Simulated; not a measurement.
## GaSb under a change: pressure 7.5 GPa

The reference is GaSb in the zinc blende structure (space group F-43m, No. 216; a = 6.214 Å).

One thing is altered: a hydrostatic pressure of 7.5 GPa.

All numbers come from PBE, scalar-relativistic without spin-orbit coupling, earlier PAW set. k-mesh 13×13×13 (Γ-centred); smearing 0.05 eV (Fermi–Dirac).

The volume per atom drops by 3.51 Å³ (29.99 Å³ → 26.48 Å³) and the density rises by 0.70 g/cm³ (5.30 g/cm³ → 6.00 g/cm³). The enthalpy H = E + PV relative to the base's energy comes out as +1.31 eV/atom and the band gap goes from zero to 0.58 eV. The electron mass (principal values) comes out as 0.086, 0.086, 1.7 mₑ (at L) and the valley order (the lowest conduction-band minima on the path, energy above the VBM, named in the base's zone) is L along ⟨111⟩ 0.58 eV; Γ 0.61 eV; a point along ⟨100⟩, about 0.9 Å⁻¹ from Γ 0.76 eV.

Final structure:

```
CELL_PARAMETERS angstrom
      0.00000     2.98079     2.98079
      2.98079     0.00000     2.98079
      2.98079     2.98079     0.00000
ATOMIC_POSITIONS crystal
  Sb 0.75000 0.75000 0.75000
  Ga 0.00000 0.00000 0.00000
```

Spin-orbit coupling, missing from the scalar runs, can matter with Sb. Load acts through the strain it causes; cell and atoms are relaxed under it. Effective masses come from finite differences of ±0.01 Å⁻¹. Stability against distortions was not tested. Tetrahedral semiconductors of this kind turn to denser phases somewhere between about 1 and 50 GPa; those were not computed, so compressed cells here can lie past the real transition. The final runs are not spin-polarised. The zero or small gap of GaSb can change with the level of theory.
